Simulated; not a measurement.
The parent structure is Cs$_{2}$O (space group R-3m, No. 166; a = 4.2502 Å, c = 22.7416 Å (hexagonal axes)).

(Cell as relaxed with PBE.)

Levels (PAW, earlier PAW set): PBE (420 eV, spin-orbit coupling left out); PBEsol (420 eV, no spin-orbit coupling).

Each level relaxes its own structure.

```json
[
 {"quantity": "volume per atom", "PBE": "39.53 Å³", "PBEsol": "33.76 Å³"},
 {"quantity": "lattice parameter a", "PBE": "4.250 Å", "PBEsol": "4.110 Å"},
 {"quantity": "lattice parameter c", "PBE": "22.742 Å", "PBEsol": "20.767 Å"},
 {"quantity": "band gap", "PBE": "0.52 eV", "PBEsol": "0.93 eV"},
 {"quantity": "gap character", "PBE": "indirect, L → Γ", "PBEsol": "indirect, L → Γ"},
 {"quantity": "electron mass", "PBE": "0.46 mₑ along c, 0.37 mₑ across", "PBEsol": "0.41 mₑ along c, 0.34 mₑ across"}
]
```

PBE's volume per atom lies 5.77 Å³ above PBEsol's (17.1 %); PBE's lattice parameter a lies 0.140 Å above PBEsol's (3.4 %); PBE's lattice parameter c lies 1.975 Å above PBEsol's (9.5 %); PBE's band gap lies 0.41 eV below PBEsol's; the two agree on the gap character. The two levels end in clearly different cell shapes (a soft spacing or a collapse), which may drive these differences. Neither level is exact; PBEsol is the comparison here, not a measurement.

Masses are band curvatures over ±0.01 Å⁻¹ around the edge. Semilocal Kohn–Sham gaps tend to fall short of experiment. Whether these cells are dynamically stable was not tested.
